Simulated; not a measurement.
## Response to strain in Nb

Base system: Nb in the bcc (W type) structure (space group Im-3m, No. 229; a = 3.311 Å; relaxed with 0.1 eV smearing). Axes: x, y, z lie along the cube axes.

Strains are applied to the cell and any free atomic positions relax; under biaxial strain the out-of-plane vector relaxes too.

The values are results of PBE, scalar-relativistic without spin-orbit coupling, not measurements.

| biaxial strain, plane normal [001], relaxed out of plane (%) | out-of-plane strain (%) |
|---|---|
| -3 | 3.28 |
| -2.5 | 2.72 |
| -2 | 2.17 |
| -1.5 | ? |
| -1 | 1.08 |
| -0.5 | 0.54 |
| 0 | 0.00 |

Task: Fit ε⊥ = −νε + γε² (strains in %) to the rows shown and predict the withheld row.

Result: Least squares on the printed values gives ν = 1.07 (the biaxial Poisson response) and γ = 0.007 (largest residual 0.00 %); this predicts 1.62 %, and the run gives 1.62 %, in agreement.

No phonon test of stability was made. All final runs are without spin polarisation.
